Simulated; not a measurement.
A structure of AlN-ML on MoS2 (MoS2 trigonal-prismatic (1H); with S of the lower layer towards Al/N of the upper; AlN-ML a predicted or substrate-bound sheet, here free; layers strained to one cell) off equilibrium:

```xyz
5
Lattice="3.1540 0.0000 0.0000 -1.5770 2.7314 0.0000 0.0000 0.0000 24.4700" Properties=species:S:1:pos:R:3 pbc="T T T"
S      1.5770     0.9105     9.0000
Mo     0.0000     1.8210    10.5600
S      1.5770     0.9105    12.1200
Al     0.0000     0.0000    15.4700
N      0.0000     1.8210    15.4700
```

All values below come from PBE (plane waves to 420 eV, PAW). No dispersion term is included, so the van der Waals attraction between the layers is missing from the forces. Scalar-relativistic, without spin–orbit coupling; the runs are not spin-polarised. Its k-point mesh 12×12×1, Fermi–Dirac width 0.01 eV. A dipole correction is on.

Problem. What forces act on the atoms (eV/Å, in the order given)?

Solution. 
```
atom     Fx     Fy      Fz
----  -----  -----  ------
S1    0.000  0.000  -0.246
Mo2   0.000  0.000  -0.044
S3    0.000  0.000   0.245
Al4   0.000  0.000  -0.051
N5    0.000  0.000   0.097
```
